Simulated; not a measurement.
Effect of uniaxial strain ε_xx = +3.00 % on BN

The parent structure is BN in the wurtzite structure (space group P6_3mc, No. 186; a = 2.5545 Å, c = 4.2246 Å). Axes: x lies along a and z along c of the hexagonal cell.

Modification: uniaxial strain ε_xx = +3.00 %, all other strain components held at zero, atoms relaxed at fixed cell.

Level of theory: PBE/PAW, no spin-orbit coupling. k-mesh 15×15×8 (Γ-centred); smearing 0.05 eV (Fermi–Dirac).

```json
[
 {"quantity": "space group", "base": "P6_3mc (No. 186)", "changed": "Cmc2_1 (No. 36)", "shift": "–"},
 {"quantity": "shortest interatomic distance", "base": "1.567 Å", "changed": "1.570 Å", "shift": "+0.003 Å"},
 {"quantity": "energy relative to the base (free energy F)", "base": "0 meV/atom", "changed": "+14 meV/atom", "shift": "+14 meV/atom"},
 {"quantity": "pressure (mean of the normal stresses, compression positive)", "base": "0.00 GPa", "changed": "-10.10 GPa", "shift": "-10.10 GPa"},
 {"quantity": "band gap", "base": "5.23 eV", "changed": "5.24 eV", "shift": "+0.01 eV"},
 {"quantity": "gap character", "base": "–", "changed": "indirect, Γ → C₀", "shift": "–"},
 {"quantity": "electron mass", "base": "0.31 mₑ along c, 0.51 mₑ across (at K)", "changed": "0.31 mₑ along z, 0.53 mₑ across (off the special points)", "shift": "–"},
 {"quantity": "hole mass", "base": "–", "changed": "1.2 mₑ along x, 0.37 mₑ along y, 0.98 mₑ along z (at Γ)", "shift": "–"},
 {"quantity": "valence-band top at Γ (three highest levels, from the VBM)", "base": "0.00, 0.00, -0.26 eV", "changed": "0.00, -0.17, -0.29 eV", "shift": "–"},
 {"quantity": "stress (xx, yy, zz, yz, xz, xy; compression positive)", "base": "–", "changed": "(-25.04, -3.58, -1.68, 0.00, 0.00, 0.00) GPa", "shift": "–"}
]
```

Effective masses come from finite differences of ±0.01 Å⁻¹. Stability against distortions was not tested. Labels are those of the standard path for the cell's own space group.
